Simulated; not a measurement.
Consider a (10-10) superlattice of 1 layers of CdO and 7 of ZnS (both in the wurtzite type), in-plane lattice that of CdO; the cell holds Cd2O2Zn14S14 (CdO and ZnS held in this type, which need not be the stable form).

Calculation: PBE (plane waves to 420 eV, PAW). Spin–orbit coupling is left out; PBE gaps are too small against experiment. Its k-point mesh 9×5×1, Fermi–Dirac width 0.01 eV.

### Question
Predict its period and gap.

### Answer
```
Quantity                                                                                         Result
----------------------------------------------------------------------  -------------------------------
period                                                                                          27.74 Å
in-plane lattice vector                                                                         3.670 Å
strain of bulk ZnS held on this lattice, in plane and along the normal  -4.57 and -8.06 %, then +5.69 %
PBE gap of the superlattice over the mesh and listed points off it                              0.94 eV
```
